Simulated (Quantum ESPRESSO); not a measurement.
Short convergence ladders for a (001) slab of PtS (cut from a parent of space group no. 131; 4 atoms in the cell)

```xyz
4
Lattice="3.4840 0.0000 0.0000 0.0000 3.4840 0.0000 0.0000 0.0000 18.5735" Properties=species:S:1:pos:R:3 pbc="T T T"
Pt     1.7420     0.0000     8.5245
Pt     0.0000     1.7420    11.5735
S      0.0000     0.0000    10.0490
S      0.0000     0.0000     7.0000
```

Base method: PBEsol, PseudoDojo standard norm-conserving (PBESOL) pseudopotentials (plane waves; Quantum ESPRESSO 7.5).

Base settings: ecutwfc = 85 Ry; occupations = smearing; smearing = fd; degauss = 0.000734986 Ry; potentials = {Pt: Pt.upf, S: S.upf}; K_POINTS = automatic 3 3 1 0 0 0; conv_thr = 1e-10 Ry; mixing_beta = 0.4.

The count of work is k-points × plane waves × bands × iterations; it is no time. Core times come from one kind of shared machine, to one figure; runs under 30 s give none.

**The vacuum**

The mesh stays at the base's, so the ladder's end is converged at best in this setting alone.

Only quantities that move along the ladder and can be compared are tabulated.

| vacuum between outermost atoms (Å) | free energy less the last step's (meV/atom) | largest difference of a force vector from the last step's (eV/Å) | count of work / last |
|---|---|---|---|
| 3.0 | -151.28 | 1.239 | 0.19 |
| 5.0 | -8.55 | 0.053 | 0.26 |
| 14.0 | -1.07 | 0.002 | 0.54 |
| 30.0 | 0.00 | 0.000 | 1.0 |

Smallest vacuum between outermost atoms (Å) that holds the free energy within 5 meV/atom of the last step, with all finer ones: 14.0; the step before is off by 8.6 meV/atom.

Smallest vacuum between outermost atoms (Å) that holds the forces within 0.01 eV/Å of the last step, with all finer ones: 14.0; the step before is off by 0.053 eV/Å.

**The k-point mesh**

Only quantities that move along the ladder and can be compared are tabulated.

```csv
K_POINTS,free energy less the last step's (meV/atom),largest difference of a force vector from the last step's (eV/Å),count of work / last,core time / last (rough)
automatic 2 2 1 0 0 0,68.05,0.833,0.11,0.1
automatic 3 3 1 0 0 0,31.59,0.551,0.082,0.1
automatic 5 5 1 0 0 0,17.12,0.193,0.20,0.2
automatic 13 13 1 0 0 0,0.00,0.000,1.0,1
```

Coarsest K_POINTS that holds the free energy within 5 meV/atom: not settled: the last two steps still differ by 17 meV/atom, over half the tolerance, so the ladder does not show it.

Coarsest K_POINTS that holds the forces within 0.02 eV/Å: not settled: the last two steps still differ by 0.19 eV/Å, over half the tolerance, so the ladder does not show it.

**The plane-wave cutoff**

The mesh stays at the base's, so the ladder's end is converged at best in this setting alone.

Only quantities that move along the ladder and can be compared are tabulated.

```tsv
ecutwfc	free energy less the last step's (meV/atom)	largest difference of a force vector from the last step's (eV/Å)	count of work / last	core time / last (rough)
42 Ry	1666.81	0.148	0.12	–
59 Ry	134.05	0.013	0.20	0.2
85 Ry	0.95	0.000	0.36	0.3
170 Ry	0.00	0.000	1.0	1
```

Coarsest ecutwfc that holds the free energy within 2 meV/atom of the last step, with all finer ones: 85 Ry, at 0.36 of the last step's count of work and about 0.3 of the last step's time; the step before is off by 130 meV/atom.

Coarsest ecutwfc that holds the forces within 0.01 eV/Å of the last step, with all finer ones: 85 Ry, at 0.36 of the last step's count of work and about 0.3 of the last step's time; the step before is off by 0.013 eV/Å.

On the base run: the starting cell comes from a database of computed structures (which also holds hypothetical and non-ambient phases and stackings), without a prior relaxation at this level. The slab is cut from that crystal, and its faces are unrelaxed. Its lattice was rescaled by up to half a per cent. Spin polarisation is off. The two faces of this cut differ, and no dipole correction was used. In the base run, forces exceed 1 eV/Å. Without a gap this mesh is coarse (it stands for a supercell whose shortest in-plane vector is 10 Å).
